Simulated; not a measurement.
We consider spinel LiMn2O4, described by r²SCAN+rVV10 (plane waves, PAW).

Run with plane-wave cutoff 560 eV, 12×12×12 k mesh, Fermi–Dirac smearing 0.05 eV, spin-polarised with parallel moments (converged to low-spin Mn, 10 μB per cell), scalar-relativistic PAW data made under PBE.

Cell (relaxed at this level):

```yaml
crystal:
  lattice:
    - [0.00000, 4.02069, 4.02069]
    - [4.02069, 0.00000, 4.02069]
    - [4.02069, 4.02069, 0.00000]
  atoms:
    - { symbol: Li, position: [0.00000, 0.00000, 0.00000] }
    - { symbol: Li, position: [0.25000, 0.25000, 0.25000] }
    - { symbol: Mn, position: [0.62500, 0.12500, 0.62500], spin: 4.0 }
    - { symbol: Mn, position: [0.12500, 0.62500, 0.62500], spin: 4.0 }
    - { symbol: Mn, position: [0.62500, 0.62500, 0.12500], spin: 4.0 }
    - { symbol: Mn, position: [0.62500, 0.62500, 0.62500], spin: 4.0 }
    - { symbol: O, position: [0.38740, 0.83779, 0.38740] }
    - { symbol: O, position: [0.41221, 0.86260, 0.86260] }
    - { symbol: O, position: [0.38740, 0.38740, 0.83779] }
    - { symbol: O, position: [0.86260, 0.41221, 0.86260] }
    - { symbol: O, position: [0.38740, 0.38740, 0.38740] }
    - { symbol: O, position: [0.86260, 0.86260, 0.86260] }
    - { symbol: O, position: [0.83779, 0.38740, 0.38740] }
    - { symbol: O, position: [0.86260, 0.86260, 0.41221] }
```

Problem. What does this level give for the bulk modulus and pressure derivative B′ of the bulk modulus?

Solution. 
bulk modulus: 164 GPa
pressure derivative B′ of the bulk modulus: 4.3

Note: the magnetic order was assumed, not searched for or taken from measurement; the formula asks for a mixed valence, which symmetry can spread over equal sites; charge order can open a gap; the relaxation could not lower the start's symmetry, so the cell can be a saddle point above a distorted one; the volume lies 7 % below that of the published cell; functionals without U or exact exchange can leave correlated insulators metallic, so the missing gap need not be real.

Spins in the cell block are starting values; the run left them for a low-spin state with about 2.1 μB on each Mn. Mn in the real compound is high-spin, with longer Mn–O bonds, so the volume and bulk modulus here belong to the low-spin state and not to the real material.

Computed values are for the static lattice.
